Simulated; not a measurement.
Take a 12-atom supercell of Rh in the fcc (Cu type) structure (space group Fm-3m, No. 225) at its relaxed geometry as the base.

```yaml
crystal:
  lattice:
    - [0.00000, 3.83006, 3.83006]
    - [3.83006, -3.83006, 3.83006]
    - [3.83006, 3.83006, 0.00000]
  atoms:
    - { symbol: Rh, position: [0.00000, 0.00000, 0.00000] }
    - { symbol: Rh, position: [0.00000, 0.00000, 0.50000] }
    - { symbol: Rh, position: [0.16667, 0.33333, 0.16667] }
    - { symbol: Rh, position: [0.16667, 0.33333, 0.66667] }
    - { symbol: Rh, position: [0.33333, 0.66667, 0.33333] }
    - { symbol: Rh, position: [0.33333, 0.66667, 0.83333] }
    - { symbol: Rh, position: [0.50000, 0.00000, 0.00000] }
    - { symbol: Rh, position: [0.50000, 0.00000, 0.50000] }
    - { symbol: Rh, position: [0.66667, 0.33333, 0.16667] }
    - { symbol: Rh, position: [0.66667, 0.33333, 0.66667] }
    - { symbol: Rh, position: [0.83333, 0.66667, 0.33333] }
    - { symbol: Rh, position: [0.83333, 0.66667, 0.83333] }
```

The values are results of PBE (plane waves to 420 eV, PAW, no spin-orbit coupling), not measurements.

One thing is altered: a neutral H interstitial (started 1.66 Å from the nearest host atom), atoms relaxed at fixed cell, starting from a slightly rattled geometry.

Problem. What does the calculation give for the largest displacement of a host atom from its site in the perfect cell after the change?

Solution. The largest displacement of a host atom from its site in the perfect cell is 0.10 Å.

Problem. Estimate the effect on the final site of the added atom.

Solution. The final site of the added atom comes out as 4 Rh at 1.73–1.74 Å (tetrahedral). H was started in this site and relaxed locally, so the result doesn't show that it is lower in energy than the octahedral site.

The cell is small, so the values are those of an ordered compound at a high defect concentration; dilute-limit values will differ. All final runs are without spin polarisation. An odd electron count without spin: Rh12H. The defect cell is not spin-polarised.

The program is a code for electronic structure.
